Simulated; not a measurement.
Starting geometry of a relaxation of a model of amorphous IGZO (In$_{14}$Ga$_{6}$Zn$_{6}$O$_{36}$). The glass was made by molecular dynamics with a machine-learned potential (CHGNet), and this run carries on from an earlier calculation, so the changes below don't measure that potential's error. It is a model cell: composition and starting density were chosen by hand, and all elements were melted together.

```xyz
62
Lattice="9.3673 0.0000 0.0000 0.0000 9.3673 0.0000 0.0000 0.0000 9.3673" Properties=species:S:1:pos:R:3 pbc="T T T"
In     3.6182     7.1412     0.9978
In     2.7677     5.7317     4.8199
In     8.1449     5.9667     4.8027
In     2.2241     9.2470     3.5216
In     0.3071     3.1013     4.0687
In     5.2416     1.1172     2.5563
In     0.7910     5.8653     2.1780
In     6.8740     0.6096     8.6826
In     5.7786     4.1333     0.9186
In     0.7865     9.0909     0.2629
In     0.5873     5.8783     7.9913
In     3.9354     4.9127     7.7474
In     5.3197     8.2085     4.6422
In     3.6800     2.1687     5.3398
Ga     9.3247     2.7734     0.5004
Ga     7.5564     3.9492     7.8199
Ga     8.7421     8.6948     6.4657
Ga     6.8960     7.2079     1.7228
Ga     6.4255     6.9093     7.9092
Ga     1.1108     2.1043     7.1526
Zn     2.9996     8.2780     7.2756
Zn     5.8160     4.3745     4.2876
Zn     7.1742     1.8850     5.6761
Zn     8.6257     9.0407     3.2555
Zn     2.8989     3.5704     1.9887
Zn     3.5043     1.4436     8.9714
O      1.4472     1.7886     9.0420
O      7.7159     3.6527     4.8744
O      3.1796     7.9659     5.2072
O      5.2278     1.1193     0.4687
O      5.5082     1.0143     4.8269
O      0.8468     3.5713     1.9697
O      4.2749     4.2122     5.6060
O      3.2194     1.8873     3.2117
O      3.7788     3.6056     0.1334
O      2.9608     5.5160     2.7220
O      0.5746     8.0634     7.7492
O      8.4936     1.0181     0.6533
O      6.5886     2.3718     7.4660
O      4.5064     7.0692     8.0730
O      8.0328     5.8600     7.0638
O      5.4029     6.1569     1.4711
O      0.8709     8.1434     2.1922
O      7.2392     7.8376     9.3656
O      0.7245     5.2544     4.2960
O      1.7186     2.9871     5.6356
O      5.6222     3.2202     2.7625
O      4.0681     8.5757     2.7179
O      6.8356     8.5442     6.8457
O      2.3091     5.8258     6.8482
O      8.9294     1.1581     6.5659
O      6.0380     6.2802     4.7587
O      7.7598     3.8036     0.3901
O      2.8415     8.7993     9.3055
O      2.9915     1.0394     7.0075
O      1.7802     6.0406     0.3296
O      8.0959     6.0901     2.5616
O      5.9843     4.9953     8.2066
O      8.9840     7.9016     4.8679
O      6.7511     8.7376     2.8672
O      0.4756     1.0587     3.7096
O      0.1175     3.6803     7.9257
```

Computed with PBE, scalar-relativistic without spin-orbit coupling (plane waves to 420 eV, PAW). Sampling: the zone centre alone; Fermi-Dirac width 0.02 eV; no spin polarisation. The cell may change its volume, not its shape.

Bonds are counted up to In-In 3.12 Å, In-Ga 2.90 Å, In-Zn 2.90 Å, In-O 2.60 Å, Ga-Ga 2.68 Å, Ga-Zn 2.68 Å, Ga-O 2.30 Å, Zn-Zn 2.68 Å, Zn-O 2.62 Å, O-O 1.58 Å. Two cations that share two anions don't count as bonded, nor two that share one unless they lie closer than In-In 3.04 Å, In-Ga 2.82 Å, In-Zn 2.82 Å, Ga-Ga 2.61 Å, Ga-Zn 2.61 Å, Zn-Zn 2.61 Å.

### Question
What does the relaxation do?

### Answer
The energy falls by 4 meV/atom in 23 steps, and the largest force component goes from 0.34 to 0.016 eV/Å. The calculation finished and met its thresholds. The volume changes by +0.2 %, to 823.2 Å³ (the energy change holds a step of up to some meV/atom where a fresh plane-wave basis is taken at the new cell). Stress components of up to 2.9 GPa stay. Mean coordination at one set of cut-offs (metal atoms count anions alone where O, N, F or Cl are present): In 5.29 to 5.21, Ga 4.67 to 4.67, Zn 4.50 to 4.67, O 3.58 to 3.58.

### Question
Which 6 atoms move most, and how (Å, apart from the cell's own change and a common shift)?

### Answer

```csv
atom,dx,dy,dz
O40,0.31,0.14,-1.00
In1,-0.22,-0.04,0.37
In13,-0.22,-0.11,0.34
O47,-0.30,0.01,-0.03
O49,0.23,0.18,0.07
O29,-0.30,-0.03,0.02
```
